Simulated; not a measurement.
Here is the system:

```xyz
2
Lattice="0.0000 2.9121 2.8830 2.9121 0.0000 2.8830 2.9121 2.9121 0.0000" Properties=species:S:1:pos:R:3 pbc="T T T"
Cd     0.0000     0.0000     0.0000
S      1.4561     1.4561     1.4415
```

No spin polarisation.

Computed with DFT with PBEsol, PAW potentials and a 420 eV plane-wave cutoff, without spin-orbit coupling. Γ-centred 10×10×10 mesh, Fermi–Dirac width 0.05 eV.

Problem. Predict the band gap, stress and gap character.

Solution. 
- Band gap = 1.01 eV
- Stress (xx, yy, zz, yz, xz, xy; compression positive) = (0.57, 0.57, 0.75, 0.00, 0.00, 0.00) GPa
- Gap character = direct at Γ

The cells carry an imposed strain or load. No phonon test of stability was made. The cell was made from CdS in the zinc blende structure (space group F-43m, No. 216) by this change: uniaxial strain ε_zz = −1.00 %.
